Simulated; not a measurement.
**Energy of GeS (space group No. 194) less that of GeS (space group No. 62), by level of theory**

The No. 194 phase is a hypothetical crystal of the h-BN structure type, not a known form of GeS. No measured value is used here.

```csv
level (code),value (meV/atom)
PBE,[?]
PBEsol,205
PBE-D3(BJ),239
```

Task: Complete the blanks.

Result: 
- PBE, value (meV/atom): 167

PBE-D3(BJ): a distance lies near a switch of the dispersion term, which can move the cell. Each level is taken at its own relaxed cell. The program's density-functional and Hartree–Fock values are scalar-relativistic unless marked +SOC, with PAW data made under PBE.
